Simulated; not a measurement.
(Al,B)As alloys, zinc blende start, 32-atom cells

Cells and atoms relaxed. One of the 16 cation sites holds B. All choices of that site are equivalent, so there is only one arrangement, an ordered array of B atoms. Its order in the first shell (0 random, negative unlike neighbours favoured) follows from the composition and shows no preference of the atoms. Enthalpies are against end members in the zinc blende type.

Computed with PBE (plane waves to 420 eV, PAW). Spin–orbit coupling is left out; PBE gaps are too small against experiment. Gaps are read on a 3×3×3 k-mesh, where the end members have 1.51 eV (AlAs) and 1.30 eV (BAs).

```csv
site fractions,space group,order in the first shell,volume (Å³/atom),mixing enthalpy (meV a site of the first mixed sublattice),PBE gap (eV)
"Al 0.938, B 0.062",I-43m,-0.07,22.80,62,1.41
```
